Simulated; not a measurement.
The reference is SiO2 (space group P4_2/nmc, No. 137; a = 2.821 Å, c = 8.603 Å).

Now apply this change: every lattice vector is stretched by 5.84 %; the atoms relax in the strained cell.

Levels (PAW): PBEsol (420 eV, no spin-orbit coupling); r2SCAN (500 eV, spin-orbit coupling left out); HSE06 (420 eV, scalar-relativistic without spin-orbit coupling).

One geometry, relaxed with PBEsol, under each level:

| level | band gap | lowest conduction level above the VBM at special points | pressure |
|---|---|---|---|
| PBEsol | 3.93 eV | Γ 3.93 eV; Z 4.44 eV; X 6.41 eV; R 6.41 eV | -10.81 GPa |
| r2SCAN | 4.70 eV | Γ 4.70 eV; Z 5.25 eV; X 7.40 eV; R 7.40 eV | -13.41 GPa |
| HSE06 | 5.84 eV | Γ 5.84 eV; Z 6.40 eV; X 8.51 eV | – |

Some levels are single points on a geometry relaxed with another level. HSE06 gaps are upper bounds (no full band path). Relaxations can't break the symmetry they start with, and stability was not tested. So far from ambient conditions the real material may have changed phase. The base is a generated model structure; SiO2 need not exist in this form.
